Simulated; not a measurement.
Reference: Re (double hcp, P6_3/mmc), PBEsol, rigid bands (plane waves, PAW, scalar-relativistic); axes and stresses refer to this cell.

```
Re
1.0
    2.75130     0.00000     0.00000
   -1.37565     2.38270     0.00000
    0.00000     0.00000     8.87838
Re
4
Direct
  0.00000   0.00000   0.00000
  0.00000   0.00000   0.50000
  0.33333   0.66667   0.25000
  0.66667   0.33333   0.75000
```

- Drude plasma energy: 6.7 eV
- root-mean-square Fermi velocity: 6.1 ×10⁵ m/s
- density of states at the Fermi level per atom: 0.69 states/eV

**Question.** Change: spin-orbit coupling switched on. What happens to Drude plasma energy, root-mean-square Fermi velocity, density of states at the Fermi level per atom?

**Answer.** Drude plasma energy goes to 6.0 eV, a move of 11 % that is no larger than the two runs' mesh errors together; root-mean-square Fermi velocity goes to 5.4 ×10⁵ m/s, a move of 12 % that is no larger than the two runs' mesh errors together; density of states at the Fermi level per atom moves little, to 0.69 states/eV.

Metals at this level; values at 300 K, both spins, means over directions. As a rough test of the mesh, the Fermi surface's area from every second k point differs by up to 8 %. Spin-orbit coupling is left out unless a row names it. 

This four-layer double-hcp stacking is not the form of Re stable at room temperature and pressure, which is simple hcp with the same space group.
